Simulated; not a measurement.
The reference is TaN in the rock salt structure (space group Fm-3m, No. 225).

```yaml
crystal:
  lattice:
    - [0.00000, 2.20852, 2.20852]
    - [2.20852, 0.00000, 2.20852]
    - [2.20852, 2.20852, 0.00000]
  atoms:
    - { symbol: N, position: [0.00000, 0.00000, 0.00000] }
    - { symbol: Ta, position: [0.50000, 0.50000, 0.50000] }
```

Cartesian axes are those of the cell as printed.

The values are results of plane-wave PAW DFT at the PBE level (unnamed code 420 eV), no SOC, not measurements.

Before the change:

```
Quantity                        Result
-----------------------------  -------
Pressure                       0.0 GPa
Shortest interatomic distance  2.209 Å
Band gap                          zero
```

Modification: the cell is compressed by 1.31 % along z with no lateral relaxation, atoms relaxed at fixed cell.

Question: What does the calculation give for the pressure, energy relative to the base, shortest interatomic distance and band gap after the change?

Answer: The pressure (mean of the normal stresses, compression positive) goes from zero to 4.6 GPa; the energy goes up by 4.3 meV/atom; the shortest interatomic distance decreases by 0.029 Å (2.209 Å → 2.180 Å); the band gap stays zero.

Without a gap, meshes like the base's 18×18×18 leave anisotropic stresses uncertain by several tenths of a GPa, and small strain energies with them. The cells carry an imposed strain or load. No phonon test of stability was made. The final runs are not spin-polarised. This is not the structure that TaN has at room temperature and ambient pressure.
